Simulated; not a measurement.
Consider CuI in the zinc blende structure (space group F-43m, No. 216).

```yaml
crystal:
  lattice:
    - [0.00000, 3.03891, 3.03891]
    - [3.03891, 0.00000, 3.03891]
    - [3.03891, 3.03891, 0.00000]
  atoms:
    - { symbol: I, position: [0.75000, 0.75000, 0.75000] }
    - { symbol: Cu, position: [0.00000, 0.00000, 0.00000] }
```

Cartesian axes are those of the cell as printed.

Computed with DFT with PBE, PAW potentials and a 420 eV plane-wave cutoff, no spin-orbit coupling, earlier PAW set.

Before the change:

| Quantity | Result |
|---|---|
| Valley order | Γ 1.10 eV; L along ⟨111⟩ 2.13 eV |

Modification: tensor shear ε_xz = +0.53 % (engineering shear γ = 0.0106); the atoms relax in the strained cell.

Problem. How does this affect the valley order?

Solution. The valley order (the lowest conduction-band minima on the path, energy above the VBM, named in the base's zone) goes from Γ 1.10 eV; L along ⟨111⟩ 2.13 eV to Γ 1.09 eV; L along [11-1] 2.09 eV; L along [1-11] 2.16 eV.

Spin-orbit coupling, missing from the scalar runs, can matter with I. The levels and masses belong to the bands next to the band gap. Whether these cells are dynamically stable was not tested. The final runs are not spin-polarised.
